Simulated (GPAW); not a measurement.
**Convergence series on Li2O (Fm-3m, 3 atoms in the cell)**

```
Li2O
1.0
    0.00000     2.32686     2.32686
    2.32686     0.00000     2.32686
    2.32686     2.32686     0.00000
Li O
2 1
Direct
  0.75000   0.75000   0.75000
  0.25000   0.25000   0.25000
  0.00000   0.00000   0.00000
```

Level of theory: GPAW 25.7.0 with PBE, real-space grid, GPAW PAW datasets PBE (gpaw-data 1.0.1).

The starting cell comes from a database of computed structures (which also holds hypothetical and non-ambient phases and stackings), without a prior relaxation at this level.

Held fixed: mode = fd; xc = PBE; kpts = 8 8 8; mesh shift (steps) = 0 0 0; occupations.name = fermi-dirac; occupations.width = 0 eV; nbands = -4; convergence.bands = -2; symmetry.symmorphic = false; symmetry.tolerance = 0.0005; maxiter = 100.

ΔF is the free energy per atom less that of the last row (0.127 Å).

The series runs over h = 0.285 Å; 0.255 Å; 0.232 Å; 0.215 Å; 0.201 Å; 0.19 Å; 0.18 Å; 0.168 Å; 0.158 Å; 0.147 Å; 0.136 Å; 0.127 Å. GPAW rounds the number of grid points along each axis to a multiple of four here, so these settings give only four distinct grids, with 8, 12, 16 and 20 points along each axis. Rows with equal values share one grid.

Q: From which setting on does the gap on the mesh stay within 0.02 eV of the last one?

A: From h = 0.255 Å on; the one before it is off by 2.5 eV. The value it settles on is 4.923 eV at this level of theory and with the other settings as held.

Q: Does the series show the energy converged to 5 meV/atom?

A: No. The rows from h = 0.147 Å on agree only because they share one grid, and the step to it from the next coarser grid still changes the energy by 46 meV/atom. A finer grid would be needed to tell.

```json
[
 {"h": "0.285 Å", "ΔF (meV/atom)": "11919.5", "gap on the mesh (eV)": "2.467", "iterations": "25"},
 {"h": "0.255 Å", "ΔF (meV/atom)": "-288.5", "gap on the mesh (eV)": "4.937", "iterations": "24"},
 {"h": "0.232 Å", "ΔF (meV/atom)": "-288.5", "gap on the mesh (eV)": "4.937", "iterations": "24"},
 {"h": "0.215 Å", "ΔF (meV/atom)": "-288.5", "gap on the mesh (eV)": "4.937", "iterations": "24"},
 {"h": "0.201 Å", "ΔF (meV/atom)": "-288.5", "gap on the mesh (eV)": "4.937", "iterations": "24"},
 {"h": "0.19 Å", "ΔF (meV/atom)": "-45.7", "gap on the mesh (eV)": "4.918", "iterations": "30"},
 {"h": "0.18 Å", "ΔF (meV/atom)": "-45.7", "gap on the mesh (eV)": "4.918", "iterations": "30"},
 {"h": "0.168 Å", "ΔF (meV/atom)": "-45.7", "gap on the mesh (eV)": "4.918", "iterations": "30"},
 {"h": "0.158 Å", "ΔF (meV/atom)": "-45.7", "gap on the mesh (eV)": "4.918", "iterations": "30"},
 {"h": "0.147 Å", "ΔF (meV/atom)": "0.00", "gap on the mesh (eV)": "4.923", "iterations": "38"},
 {"h": "0.136 Å", "ΔF (meV/atom)": "0.00", "gap on the mesh (eV)": "4.923", "iterations": "38"},
 {"h": "0.127 Å", "ΔF (meV/atom)": "0.00", "gap on the mesh (eV)": "4.923", "iterations": "38"}
]
```

Gaps are taken between levels on the mesh.
